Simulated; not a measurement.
**A constructed model of the (100) surface of fcc Pt, a pseudomorphic layer of Re in the host's stacking (bottom of the slab: a bare face, its two planes held)**

The numbers are results of PBE (plane waves to 420 eV, PAW), not measurements.

Slab: 7 atoms, 12.2 Å thick at the start; k 13x13x1, smearing 0.1 eV, dipole-corrected; 2 atoms held, the rest relaxed; held to the start's symmetry, so lower structures may exist; no spin, no spin-orbit, no U. It is one candidate, not shown to be the stable structure of the face.

The work function of the top face comes out as 5.35 eV and the energy released by relaxation comes out as 0.64 eV a cell, counted from a start with the Re layer farther out than the host's own layer spacing, so it depends on that starting height. The cost is about 2.6 core-minutes (a rough figure).
